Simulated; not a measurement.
Tl: response to strain

The parent structure is Tl in the hcp (Mg type) structure (space group P6_3/mmc, No. 194; a = 3.4761 Å, c = 5.4715 Å; relaxed with 0.1 eV smearing). Axes: x lies along a and z along c of the hexagonal cell.

Strains are applied to the cell and any free atomic positions relax.

The values are results of PBEsol, PAW, 420 eV (no spin-orbit coupling), not measurements.

Notes on the quantities. energy relative to the base: free energy F.

```csv
uniaxial strain ε_xx (%),energy relative to the base (meV/atom)
-3,3.6
-2.5,2.4
-2,1.5
-1.5,0.8
-1,?
-0.5,0.1
0,0.0
```

### Question
Fit ΔE = Aε² + Bε³ (ε in %) to the rows shown and predict the withheld row.

### Answer
Least squares on the printed values gives A = 0.317 and B = -0.027 meV/atom (largest residual 0.0 meV/atom); this predicts 0.3 meV/atom, and the run gives 0.4 meV/atom, in agreement.

Whether these cells are dynamically stable was not tested.
